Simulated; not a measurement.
A self-consistent single point of NaCl (I4mm, 2 atoms in the cell) with the unnamed code.

Method of the run: PBE (plane waves, PAW; the unnamed code).

The change in words: 1 x 1 x 1 supercell, one Cl atom moved by 0.02 angstrom along z. Reference geometry:
```
CELL_PARAMETERS angstrom
      0.00000     2.82846     2.82846
      2.82846     0.00000     2.82846
      2.82846     2.82846     0.00000
ATOMIC_POSITIONS crystal
  Na 0.00000 0.00000 0.00000
  Cl 0.50000 0.50000 0.50000
```

Reference input (self-consistent single point, DFT, PBE, plane waves, default PAW files): basis.ecutwfc = 30.9 Ry; kpoints.mp_grid.grid = 8 8 8; hamiltonian.xc = pbe; hamiltonian.pseudopotentials = {kind: paw} (the program's default PAW files); scf.occupations.method = fermi_dirac; scf.occupations.width = 0.0007 Ry. This run's input differs from it in these lines:

Unnamed-code input:
```diff
@@ -8,3 +8,3 @@
     - { symbol: Na, position: [0.000000, 0.000000, 0.000000] }
-    - { symbol: Cl, position: [0.500000, 0.500000, 0.500000] }
+    - { symbol: Cl, position: [0.503535, 0.503535, 0.496465] }
 basis:
```

Log, with long lists cut:

```
SCF iter   1: F=—  HF=-2569.553381 eV  |F-HF|=—  |Δ(HF+E_count)|=         —  Δρ=9.22e-4  dr2=5.38e-4  ethr=1.77e-3  ⟨swp⟩=6.0  Hψ=4164  notcnv=0
all-band conjugate gradients solve this SCF's bands
preconditioner: auto → none
SCF iter   2: F=—  HF=-2569.553502 eV  |F-HF|=—  |Δ(HF+E_count)|=   1.21e-4  Δρ=1.04e-3  dr2=7.36e-4  ethr=3.36e-6  ⟨swp⟩=2.0  Hψ=1833  notcnv=0
SCF iter   3: F=—  HF=-2569.553305 eV  |F-HF|=—  |Δ(HF+E_count)|=   1.97e-4  Δρ=5.14e-4  dr2=1.87e-4  ethr=3.36e-6  ⟨swp⟩=2.2  Hψ=1011  notcnv=0
SCF iter   4: F=—  HF=-2569.553249 eV  |F-HF|=—  |Δ(HF+E_count)|=   5.66e-5  Δρ=1.93e-4  dr2=2.70e-5  ethr=1.17e-6  ⟨swp⟩=2.3  Hψ=853  notcnv=0
SCF iter   5: F=—  HF=-2569.553279 eV  |F-HF|=—  |Δ(HF+E_count)|=   3.05e-5  Δρ=4.71e-5  dr2=1.59e-6  ethr=1.69e-7  ⟨swp⟩=2.0  Hψ=904  notcnv=0
SCF iter   6: F=—  HF=-2569.553279 eV  |F-HF|=—  |Δ(HF+E_count)|=   3.99e-7  Δρ=1.94e-5  dr2=2.68e-7  ethr=9.93e-9  ⟨swp⟩=2.4  Hψ=890  notcnv=0
SCF iter   7: F=-2569.553279 eV  HF=-2569.553279 eV  |F-HF|=2.70e-8  |Δ(HF+E_count)|=   7.65e-8  Δρ=7.21e-6  dr2=3.69e-8  ethr=6.25e-10  ⟨swp⟩=4.0  Hψ=2090  notcnv=0
SCF 1 converged in 7 iterations: F = -2569.553279 eV  dr2 = 3.69e-8
Free energy (F): -2569.553279 eV
Internal energy: -2569.553279 eV  (E = F + TS)
E sigma→0 (E₀):  -2569.553279 eV
Fermi energy:    3.578979 eV
--- Forces (eV/Å), atoms counted from 1 ---
  atom   1  Na     0.00000000     0.00000000     0.02615645
  atom   2  Cl     0.00000000     0.00000000    -0.02615534
--- Stress (GPa, compression-positive) ---
        0.509712       0.000000       0.000000
        0.000000       0.509712       0.000000
        0.000000      -0.000000       0.525027
  P = ⅓ Tr σ = 0.5148 GPa (5.148 kbar)
  The stress holds the Pulay correction. Without it, at fixed plane waves, as pw.x and ABINIT print it: P = 0.5115 GPa
```

The run converged in 7 iterations. Against the reference run the free energy stays essentially unchanged (within 1 meV/atom), the pressure stays at 0.51 GPa, the largest force goes from 0.000 to 0.026 eV/Å and the gap on the mesh stays at 5.073 eV.

The starting cell has typed, rounded lattice constants, without a prior relaxation at this level. Its lattice was rescaled by up to half a per cent. For this run, on top of that: 1 x 1 x 1 supercell, one Cl atom moved by 0.02 angstrom along z. The unnamed code's pressure includes its estimate of the finite-basis (Pulay) stress.
